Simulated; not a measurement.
For BaTiO3 (R3m, No. 160, the low-temperature ferroelectric phase, 5 atoms in the primitive cell; a and c are those of the hexagonal cell with 15 atoms; start COD 9014074), PBEsol (plane waves, PAW) gives:

* **lattice parameter a**: 5.635 Å
* **c axis length**: 6.925 Å
* **bulk modulus**: 123 GPa
* **cohesive energy**: 6.85 eV/atom
* **band gap**: 2.32 eV

Problem. What does r²SCAN (PAW) give for the same quantities?

Solution. 
- lattice constant a: 5.680 Å (goes up by 0.8 %)
- lattice parameter c: 6.994 Å (goes up by 1.0 %)
- bulk modulus: 115 GPa (shrinks by 6.5 %)
- cohesive energy: 6.46 eV/atom (shrinks by 0.39 eV/atom)
- band gap: 2.87 eV (increases by 0.55 eV)

Changes are worked out from the printed values.

Unless a cell is named, each level is at its own relaxed cell (PBEsol 12.69, r²SCAN 13.03 Å³/atom).

Levels without +SOC have no spin–orbit coupling; where heavier elements are present it shifts gaps, mostly down, and can invert bands. Density-functional gaps are differences of (generalised) Kohn–Sham levels.

Caveats: the bulk modulus is −V dP/dV from two relaxed cells at ±2 % in volume (PBEsol, r²SCAN); the relaxation kept the R3m symmetry (PBEsol, r²SCAN); the free Ti atom behind the cohesive energy came out with a moment of 4 μB, where the real atom's ground state has 2 μB (PBEsol). The program's density-functional and Hartree–Fock values are scalar-relativistic unless marked +SOC, with PAW data made under PBE.
